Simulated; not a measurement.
Surface: beta-cristobalite SiO2(111) with single silanols, 2x2 cell, lowest Si atoms H-capped and held; cell 10.3 x 10.3 Å at 60°; in-plane lattice constant set by hand; about 7 Å thick over the host's atoms, 24 atoms held. Level of theory: PBE-D3(BJ) (plane waves to 420 eV, PAW). Sampling: 1x1x1 k points. The slab states were run without spin polarisation. Results hold for this slab, coverage and mesh. Energies are static: no zero-point or thermal part. Each state was relaxed from one prepared geometry.

One HCl a cell is brought to beta-cristobalite SiO2(111) with single silanols. Relaxed result near the molecule:

```
atom    x (Å)  y (Å)   z (Å)
------  -----  -----  ------
Si(12)  7.401  4.564   7.610
O(29)   5.915  5.202   7.477
O(41)   8.504  5.643   7.132
H(49)   5.533  8.157   9.678
O(50)   7.693  4.380   9.245
H(51)   7.198  3.684   9.704
H(55)   9.297  8.224   9.542
Cl(a0)  7.517  7.059  10.550
H(a1)   7.600  5.825  10.004
```

**Question.** What is the adsorption energy against the free HCl and the slab before, and how much of it is dispersion?

**Answer.** -0.58 eV (negative: bound); the D3 term gives -0.18 eV of it. Its closest contacts to the rest of the cell: H(a1)...O(50) 1.63 Å, H(a1)...H(51) 2.20 Å, Cl(a0)...H(55) 2.35 Å.

The cristobalite slab is an idealised model of a hydroxylated silica surface, not a relaxed bulk phase.
